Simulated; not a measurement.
# Worked example: self-consistent single point of a (001) slab of ZrS2 (cut from a parent of space group no. 164; 3 atoms in the cell) in the unnamed code

Method: PBE (plane waves, PAW; the unnamed code).

This input was run:

Unnamed-code input:
```yaml
# ZrS2
crystal:
  lattice:
    - [3.77960400, 0.00000000, 0.00000000]
    - [-1.88980200, 3.27323300, 0.00000000]
    - [0.00000000, 0.00000000, 16.87450000]
  atoms:
    - { symbol: Zr, position: [0.00000000, 0.00000000, 0.50000300] }
    - { symbol: S, position: [0.66666700, 0.33333300, 0.41482700] }
    - { symbol: S, position: [0.33333300, 0.66666700, 0.58517300] }
basis:
  ecutwfc: 420.0 eV
kpoints:
  mp_grid:
    grid: [9, 9, 1]
hamiltonian:
  xc: pbe
  pseudopotentials:
    kind: paw
scf:
  occupations:
    method: gaussian
    width: 0.2 eV
output:
  forces: true
  eigenvalues: true
  stress: true
```

Output, abridged:

```
WARN the atoms were moved onto the symmetric positions of the space group found under crystal.symmetry.tolerance 1.0e-5 (fractional …
WARN dft: RAYON_NUM_THREADS=1 ignored (pool sized by the plan → 1); use --threads N
Pseudopotentials: kind: paw
Pseudopotential: Zr, paw, valence charge 12
Pseudopotential: S, paw, valence charge 6
Crystal: 3 atoms, lattice volume = 208.763 Å³
Basis set: ecut = 420 eV, 4113 PW (Γ), exchange–correlation on 54×54×240 points (8 copies of the dense FFT grid, shifted against one another)
Bands: 16, of which v1, the nominal top of the filled ones, is band 12 counted from 1 (11 counted from 0)
Symmetry: 12 space group operations
Space group: P-3m1 (ITA 164), of the structure as read, at distance tolerance 5.9e-5 Å
k-points: 12 of 81
Initial density: superposition of atomic densities (neutral atoms: chi_scale 0, normalization atom), corrected by the library's trained network
Initial wavefunctions: pseudopotential atomic-orbital guess
Eigensolver: davidson
Functional: x = pbe(κ = 0.804, μ = 0.2195149727645171), c = pbe(β = 0.06672455060314922)
SCF iter   1: F=—  HF=-5992.591468 eV  |F-HF|=—  |Δ(HF+E_count)|=         —  Δρ=1.04e-3  dr2=2.63e-3  ethr=1.77e-3  ⟨swp⟩=7.0  Hψ=1171  notcnv=0
all-band conjugate gradients solve this SCF's bands
preconditioner: auto → none
SCF iter   2: F=—  HF=-5992.591762 eV  |F-HF|=—  |Δ(HF+E_count)|=   2.94e-4  Δρ=5.55e-4  dr2=1.06e-3  ethr=1.10e-5  ⟨swp⟩=2.2  Hψ=418  notcnv=0
SCF iter   3: F=—  HF=-5992.592072 eV  |F-HF|=—  |Δ(HF+E_count)|=   3.10e-4  Δρ=3.72e-4  dr2=6.03e-4  ethr=4.43e-6  ⟨swp⟩=2.0  Hψ=264  notcnv=0
SCF iter   4: F=—  HF=-5992.592338 eV  |F-HF|=—  |Δ(HF+E_count)|=   2.66e-4  Δρ=1.33e-4  dr2=3.18e-5  ethr=2.51e-6  ⟨swp⟩=2.0  Hψ=262  notcnv=0
SCF iter   5: F=—  HF=-5992.592534 eV  |F-HF|=—  |Δ(HF+E_count)|=   1.96e-4  Δρ=3.70e-5  dr2=2.30e-6  ethr=1.33e-7  ⟨swp⟩=2.4  Hψ=291  notcnv=0
SCF iter   6: F=-5992.592568 eV  HF=-5992.592568 eV  |F-HF|=1.59e-7  |Δ(HF+E_count)|=   3.40e-5  Δρ=5.23e-6  dr2=4.25e-8  ethr=4.17e-10  ⟨swp⟩=6.2  Hψ=1207  notcnv=0
SCF 1 converged in 6 iterations: F = -5992.592568 eV  dr2 = 4.25e-8
SCF converged after 6 iterations
Free energy (F): -5992.592568 eV
Harris-Foulkes:  -5992.592568 eV  (|F-HF|=1.59e-7)
Internal energy: -5992.592568 eV  (E = F + TS)
E sigma→0 (E₀):  -5992.592568 eV
Entropy (-TS):   -0.000000 eV (-0.000 meV/atom)
Fermi energy:    -1.518455 eV
--- Per-component energies (eV) ---
  E_band       = -381.196309
  E_kinetic    = 542.453241
  E_local      = -7883.871050  (includes V_loc(G=0)·N_el)
  E_nonlocal   = 134.329607
  E_hartree    = 3639.844305
  E_xc         = -355.294712
  E_vxc        = -364.814083  (∫ρ·V_xc dr)
  E_paw        = -4153.617605  (= ΣΔE_a)
  E_vpaw       = -88.984584  (= ΣTr[D̂ρ^β])
  E_aug_tail   = 0.000028  (compensation charges beyond the density's cutoff)
  E_ewald      = 2083.563618
  E_smearing   = -0.000000  (= −TS)
  E_closure    = 0.000000  (closes the sum)
  Σ components = -5992.592568   (vs F -5992.592568, Δ=0.00e0)
--- Forces (eV/Å), atoms counted from 1 ---
  atom   1  Zr    -0.00000000     0.00000000     0.00000000
  atom   2  S     -0.00000000     0.00000000     0.33848028
  atom   3  S     -0.00000000    -0.00000000    -0.33848028
  max |Σ_I F_I| component: 1.85e-17 eV/Å
--- Stress (GPa, compression-positive) ---
       -1.681276       0.000000       0.000000
        0.000000      -1.681276       0.000000
        0.000000       0.000000      -0.746730
  P = ⅓ Tr σ = -1.3698 GPa (-13.698 kbar)
  The stress holds the Pulay correction. Without it, at fixed plane waves, as pw.x and ABINIT print it: P = -1.3745 GPa
--- Band table (eV; the first three rows and the last of 12) ---
  k-point 0: bands = ["-51.2113", "-29.2288", "-29.1037", "-29.1037", "-14.2751", "-13.1964", "-5.5330", "-4.6969", "-4.6969", "-2.7698", "-2.1948", "-2.1948", "-0.4951", "-0.4951", "0.4870", "2.9435"]
  k-point 1: bands = ["-51.2098", "-29.2243", "-29.1259", "-29.1085", "-14.1676", "-13.2159", "-5.3995", "-4.8695", "-4.6270", "-2.8726", "-2.5530", "-2.4799", "-0.4088", "-0.1414", "0.6415", "2.4417"]
  k-point 2: bands = ["-51.2062", "-29.2130", "-29.1811", "-29.1206", "-13.8884", "-13.2600", "-5.1913", "-4.9931", "-4.4758", "-3.9627", "-2.9019", "-2.4107", "-0.5134", "0.4328", "0.9349", "2.1823"]
  k-point 11: bands = ["-51.1976", "-29.2315", "-29.2315", "-29.1847", "-13.2474", "-13.2474", "-5.1201", "-5.1201", "-5.0540", "-3.7457", "-3.7457", "-3.5454", "0.0750", "0.9030", "0.9030", "2.9104"]
```

The run converged in 6 iterations.

The starting cell comes from a database of computed structures (which also holds hypothetical and non-ambient phases and stackings), without a prior relaxation at this level. The slab is cut from that crystal, and its faces are unrelaxed. Its lattice was rescaled in the plane by a random factor within 2.5 % of one. Spin polarisation is off, though cut faces can carry moments; a gap of a slab can lie between surface states.
